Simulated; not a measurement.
```yaml
crystal:
  lattice:
    - [0.00000, 0.00000, 8.35203]
    - [3.97826, 7.95768, 0.00000]
    - [-7.95669, 0.00008, 4.17601]
  atoms:
    - { symbol: Ti, position: [0.59851, 0.25292, 0.37860] }
    - { symbol: Ti, position: [0.09779, 0.24942, 0.37510] }
    - { symbol: Ti, position: [0.47516, 0.74868, 0.62648] }
    - { symbol: Ti, position: [0.97224, 0.74904, 0.62492] }
    - { symbol: Ti, position: [0.35163, 0.25132, 0.87352] }
    - { symbol: Ti, position: [0.84715, 0.25096, 0.87508] }
    - { symbol: Ti, position: [0.72288, 0.75058, 0.12490] }
    - { symbol: Ti, position: [0.22711, 0.74708, 0.12140] }
    - { symbol: Ba, position: [0.27775, 0.99912, 0.50009] }
    - { symbol: Ba, position: [0.77847, 0.99962, 0.49923] }
    - { symbol: Ba, position: [0.15183, 0.50000, 0.75000] }
    - { symbol: Sr, position: [0.66559, 0.50000, 0.75000] }
    - { symbol: Ba, position: [0.02784, 0.00088, 0.99991] }
    - { symbol: Ba, position: [0.52771, 0.00038, 0.00077] }
    - { symbol: Ba, position: [0.40291, 0.50009, 0.25007] }
    - { symbol: Ba, position: [0.90298, 0.49991, 0.24993] }
    - { symbol: O, position: [0.45079, 0.25000, 0.62515] }
    - { symbol: O, position: [0.94637, 0.25254, 0.62604] }
    - { symbol: O, position: [0.32594, 0.75000, 0.87485] }
    - { symbol: O, position: [0.82241, 0.74746, 0.87396] }
    - { symbol: O, position: [0.20116, 0.25153, 0.12504] }
    - { symbol: O, position: [0.70079, 0.25115, 0.12626] }
    - { symbol: O, position: [0.57620, 0.74847, 0.37496] }
    - { symbol: O, position: [0.07706, 0.74885, 0.37374] }
    - { symbol: O, position: [0.63870, 0.99970, 0.25009] }
    - { symbol: O, position: [0.13880, 0.00030, 0.24991] }
    - { symbol: O, position: [0.51287, 0.49965, 0.50163] }
    - { symbol: O, position: [0.00791, 0.50042, 0.50327] }
    - { symbol: O, position: [0.39138, 0.00000, 0.75000] }
    - { symbol: O, position: [0.88611, 0.00000, 0.75000] }
    - { symbol: O, position: [0.76119, 0.49958, 0.99673] }
    - { symbol: O, position: [0.26451, 0.50035, 0.99837] }
    - { symbol: O, position: [0.81456, 0.25370, 0.38078] }
    - { symbol: O, position: [0.31439, 0.25101, 0.37692] }
    - { symbol: O, position: [0.69193, 0.74535, 0.62670] }
    - { symbol: O, position: [0.18919, 0.74998, 0.62652] }
    - { symbol: O, position: [0.56863, 0.25465, 0.87330] }
    - { symbol: O, position: [0.06571, 0.25002, 0.87348] }
    - { symbol: O, position: [0.94131, 0.74899, 0.12308] }
    - { symbol: O, position: [0.44535, 0.74630, 0.11922] }
```

Level of theory: PBE (plane waves to 420 eV, PAW). Spin–orbit coupling is left out; the runs are not spin-polarised; PBE gaps are too small against experiment. Its k-point mesh 3×3×3, Fermi–Dirac width 0.01 eV.

### Question
Give the composition and order of this alloy cell, and its volume, bond lengths and gap.

### Answer
A 40-atom cell of (Ba,Sr)TiO3 started in the tetragonal polar perovskite structure, site fractions Ba 0.875, Sr 0.125, short-range order -0.14 in the first shell of the mixed sites (0 is random, a negative value favours unlike neighbours), space group C2 at the end.
| Item | Value |
|---|---|
| volume per atom | 13.22 Å³ |
| Ba–O bonds | 2.868 Å on average, from 2.786 to 3.015 (84) |
| Ba–Ti bonds | 3.507 Å on average, from 3.451 to 3.571 (56) |
| O–Ti bonds | 2.029 Å on average, from 1.812 to 2.388 (48) |
| O–Sr bonds | 2.838 Å on average, from 2.684 to 3.053 (12) |
| check of the structure type | not passed: over a tenth of the atoms count other neighbours than the ideal type within 1.2 times their shortest bond (scaled by covalent radii), so no mixing enthalpy is given |
| PBE gap over the mesh and listed points off it | 1.86 eV |
